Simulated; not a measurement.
Given:

```xyz
3
Lattice="1.5577 0.8993 6.0154 -1.5577 0.8993 6.0154 0.0000 -1.7987 6.0154" Properties=species:S:1:pos:R:3 pbc="T T T"
W      0.0000     0.0000     0.0118
S      0.0000     0.0000     7.6029
S      0.0000     0.0000     4.4529
```

The numbers are results of PBEsol+D3BJ with spin-orbit coupling, rigid bands (plane waves, PAW), not measurements. Condition of this run: uniaxial stress zz = -2 GPa (compression positive) (the target of the relaxation). How the cell was made: cell and atoms relaxed with PBEsol+d3bj, then loaded as said.

Problem. What conductivity effective mass do dilute electrons have at 300 K?

Solution. 0.51 (x), 0.51 (y), 0.42 (z) mₑ.

Problem. Predict the hole conductivity mass (n e² τ/σ) at 300 K, by direction if it differs.

Solution. 0.59 (x), 0.59 (y), 0.79 (z) mₑ.

Problem. And the band gap?

Solution. 0.71 eV at this level; semilocal functionals usually fall short of the measured gap.

Rigid bands, one relaxation time for all states, no polarons. Geometry: cell and atoms relaxed with PBEsol+D3(BJ).

PBEsol with a dispersion correction tends to overbind, so the cell can be several per cent short, in bad cases over ten, which usually narrows a gap: WS2 under load (space group R3m).
